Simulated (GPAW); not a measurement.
**GPAW run on WBr6 (R-3, 7 atoms in the cell): self-consistent single point**

Method: LDA (Perdew-Wang 92), GPAW PAW datasets LDA (gpaw-data 1.0.1) (plane waves; GPAW).

The input file:

```python
from ase import Atoms
from ase.units import GPa
from gpaw import GPAW, PW, FermiDirac

atoms = Atoms(['W', 'Br', 'Br', 'Br', 'Br', 'Br', 'Br'],
              cell=[[3.280235, 1.893845, 5.965510],
                    [-3.280235, 1.893845, 5.965510],
                    [0.000000, -3.787689, 5.965510]],
              scaled_positions=[[0.000000, 0.000000, 0.000000],
                                [0.229630, 0.616740, 0.915600],
                                [0.770370, 0.383260, 0.084400],
                                [0.915600, 0.229630, 0.616740],
                                [0.084400, 0.770370, 0.383260],
                                [0.616740, 0.915600, 0.229630],
                                [0.383260, 0.084400, 0.770370]],
              pbc=True)

calc = GPAW(mode=PW(550),
            xc='LDA',
            kpts=(3, 3, 3),
            occupations=FermiDirac(0.01),
            nbands=-8,
            convergence={'forces': 0.001, 'bands': -6},
            symmetry={'symmorphic': False, 'tolerance': 0.0005},
            maxiter=120)

atoms.calc = calc

energy = atoms.get_potential_energy()
print('Energy (eV):', round(energy, 6))
forces = atoms.get_forces()
print('Forces (eV/Ang):')
print(forces.round(5))
stress = atoms.get_stress()
print('Stress (GPa, Voigt):', (stress / GPa).round(4))
```

The program printed (abridged):

```
Input parameters:
  convergence: {bands: -6,
                forces: 0.001}
  kpts: [3 3 3]
  maxiter: 120
  mode: {ecut: 550.0,
         name: pw}
  nbands: -8
  occupations: {fixmagmom: False,
                name: fermi-dirac,
                width: 0.01}
  symmetry: {symmorphic: False,
             tolerance: 0.0005}

species:
  W:
    name: Tungsten
    Z: 74.0
    valence: 14
    core: 60
    charge: 0.0
    file: W.LDA.gz

    # Using partial waves for W as LCAO basis

  Br:
    name: Bromine
    Z: 35.0
    valence: 7
    core: 28
    charge: 0.0
    file: Br.LDA.gz

    # Using partial waves for Br as LCAO basis

Reference energy: -863391.372544  # eV

Spin-paired calculation

Convergence criteria:
 Maximum [total energy] change in last 3 cyles: 0.0005 eV / valence electron
 Maximum integral of absolute [dens]ity change: 0.0001 electrons / valence electron
 Maximum integral of absolute [eigenst]ate change: 4e-08 eV^2 / valence electron
 Maximum change in the atomic [forces] across last 2 cycles: 0.001 eV/Ang OR
Maximum error relative to the maximum force is below inf
 Maximum number of scf [iter]ations: 120

Symmetries present (total): 6
Symmetries with fractional translations: 0
27 k-points: 3 x 3 x 3 Monkhorst-Pack grid
6 k-points in the irreducible part of the Brillouin zone
       k-points in crystal coordinates                weights
   0:     0.00000000    0.00000000    0.00000000          1/27
   1:     0.33333333    0.00000000   -0.33333333          6/27
   2:     0.33333333    0.00000000    0.00000000          6/27
   3:     0.33333333    0.33333333   -0.33333333          6/27
   4:     0.33333333    0.33333333    0.00000000          6/27
   5:     0.33333333    0.33333333    0.33333333          2/27

Wave functions: Plane wave expansion
  Cutoff energy: 550.000 eV
  Number of coefficients (min, max): 6495, 6575
  Pulay-stress correction: 0.000000 eV/Ang^3 (de/decut=0.000000)

Occupation numbers: Fermi-Dirac:
  width: 0.0100  # eV

Eigensolver

Densities:
  Coarse grid: 40*40*40 grid
  Fine grid: 80*80*80 grid
  Total Charge: 0.000000

Density mixing:
  Method: separate
  Backend: pulay
  Linear mixing parameter: 0.05
  old densities: 5
  Damping of long wavelength oscillations: 50

Hamiltonian:
  XC and Coulomb potentials evaluated on a 80*80*80 grid
  External potential:
    NoExternalPotential

Number of atoms: 7
Number of atomic orbitals: 37
Number of bands in calculation: 36
Number of valence electrons: 56
Bands to converge: 30

Density initialized from atomic densities
  36 bands from LCAO basis set

Atomic positions and initial magnetic moments

Positions:
   0 W      0.000000    0.000000    0.000000    ( 0.0000,  0.0000,  0.0000)
   1 Br    -1.269812   -1.865114   10.511050    ( 0.0000,  0.0000,  0.0000)
   2 Br     1.269812    1.865115    7.385480    ( 0.0000,  0.0000,  0.0000)
   3 Br     2.250143   -0.167131   10.511050    ( 0.0000,  0.0000,  0.0000)
   4 Br    -2.250143    0.167132    7.385480    ( 0.0000,  0.0000,  0.0000)
   5 Br    -0.980331    2.032247   10.511050    ( 0.0000,  0.0000,  0.0000)
   6 Br     0.980331   -2.032246    7.385480    ( 0.0000,  0.0000,  0.0000)

Unit cell:
           periodic     x           y           z      points  spacing
  1. axis:    yes    3.280235    1.893845    5.965510    40     0.1354
  2. axis:    yes   -3.280235    1.893845    5.965510    40     0.1354
  3. axis:    yes    0.000000   -3.787689    5.965510    40     0.1354

  Lengths:   7.066392   7.066392   7.066392
  Angles:   55.317210  55.317210  55.317207

Effective grid spacing dv^(1/3) = 0.1515

     iter     time        total  log10-change:
                         energy   eigst   dens  force
iter:   1 --:--:--   -29.918710   -0.26
iter:   2 --:--:--   -29.276263   -1.40  -1.25
iter:   3 --:--:--   -28.555937   -1.23  -1.32
iter:   4 --:--:--   -28.496255   -2.52  -1.55
iter:   5 --:--:--   -28.505274   -1.66  -1.59
iter:   6 --:--:--   -28.407575   -2.21  -1.77
iter:   7 --:--:--   -28.373821   -2.71  -1.95
iter:   8 --:--:--   -28.372343   -3.59  -2.55
iter:   9 --:--:--   -28.370723c  -4.16  -2.58
iter:  10 --:--:--   -28.369919c  -4.53  -2.84
iter:  11 --:--:--   -28.369910c  -5.65  -3.48
iter:  12 --:--:--   -28.369944c  -5.60  -3.53
iter:  13 --:--:--   -28.369903c  -5.93  -3.49
iter:  14 --:--:--   -28.369916c  -5.92  -3.94
iter:  15 --:--:--   -28.369901c  -6.36  -3.67
iter:  16 --:--:--   -28.369901c  -7.52c -4.13c
iter:  17 --:--:--   -28.369900c  -7.63c -4.25c -2.16
iter:  18 --:--:--   -28.369900c  -7.58c -4.58c -2.24
iter:  19 --:--:--   -28.369900c  -8.37c -4.60c -2.48
iter:  20 --:--:--   -28.369900c  -9.10c -4.74c -3.28c

Converged after 20 iterations.

Dipole moment: (0.000000, 0.000000, -0.000000) |e|*Ang

Energy contributions relative to reference atoms: (reference = -863391.372544)

Kinetic:        +15.548957
Potential:      -20.287439
External:        +0.000000
XC:             -23.555045
Entropy (-ST):   -0.000000
Local:           -0.076373
SIC:             +0.000000
--------------------------
Free energy:    -28.369900
Extrapolated:   -28.369900

Showing only first 2 kpts
 Kpt  Band  Eigenvalues  Occupancy
  0    26      0.76628    2.00000
  0    27      0.86248    2.00000
  0    28      1.72469    0.00000
  0    29      2.12382    0.00000

  1    26      0.63868    2.00000
  1    27      0.83397    2.00000
  1    28      1.98801    0.00000
  1    29      2.22842    0.00000

Fermi level: 1.35628

Gap: 0.862 eV
Transition (v -> c):
  (s=0, k=0, n=27, [0.00, 0.00, 0.00]) -> (s=0, k=0, n=28, [0.00, 0.00, 0.00])
No difference between direct/indirect transitions
Energy (eV): -28.3699

Forces in eV/Ang:
  0 W    -0.00000    0.00000    0.00000
  1 Br   -0.19674   -0.00571    0.14442
  2 Br    0.19674    0.00571   -0.14442
  3 Br    0.10331   -0.16753    0.14442
  4 Br   -0.10331    0.16753   -0.14442
  5 Br    0.09343    0.17323    0.14442
  6 Br   -0.09343   -0.17323   -0.14442

Stress tensor:
     0.015044    -0.000000    -0.000000
     0.000000     0.015044    -0.000000
    -0.000000    -0.000000     0.016020
Stress (GPa, Voigt): [ 2.4104  2.4104  2.5666 -0.     -0.     -0.    ]
```

The run converged in 20 iterations. GPAW prints stress with tension positive.

The starting cell comes from a database of computed structures (which also holds hypothetical and non-ambient phases and stackings), without a prior relaxation at this level. Spin-orbit coupling is off.
